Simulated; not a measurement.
RbO₂ (I4/mmm, No. 139; cell taken from a computed entry) was calculated with PBE (PAW).

Run with plane-wave cutoff 500 eV, 14×14×14 k mesh, Fermi–Dirac smearing 0.05 eV, spin-polarised start, scalar-relativistic PAW data made under PBE.

Computed at the level's own relaxed cell.

Task: Give the computed equilibrium volume per atom, lattice parameter a and lattice parameter c.

Result: 
- equilibrium volume per atom: 20.68 Å³/atom
- lattice parameter a: 4.195 Å
- lattice parameter c: 7.053 Å

Note: the magnetic order was assumed, not searched for or taken from measurement; the relaxation could not lower the start's symmetry, so the cell can be a saddle point above a distorted one.

The computed numbers hold no vibrational or temperature effects.
